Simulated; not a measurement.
Results of r²SCAN-D4 (plane waves, PAW) for 1T (CdI2-type) PtTe₂.

Numerical settings: plane-wave cutoff 560 eV, 18×18×12 k mesh (along the axes of the cell as run), Fermi–Dirac smearing 0.05 eV, scalar-relativistic PAW data made under PBE.

Cell (relaxed at this level):

```
PtTe2
1.0
    2.02188    -3.50200     0.00000
    2.02188     3.50200     0.00000
    0.00000     0.00000     5.31750
Te Pt
2 1
Direct
  0.33333   0.66667   0.25600
  0.66667   0.33333   0.74400
  0.00000   0.00000   0.00000
```

Task: What does this level give for the bulk modulus B0?

Result: 
- bulk modulus B0: 40.0 GPa

The run finds no gap.

Note: the bulk modulus comes from volumes at which shape and atoms were relaxed.

Spin–orbit coupling is not included.

Static lattice: no zero-point or thermal effects.

The program is an electronic-structure code.
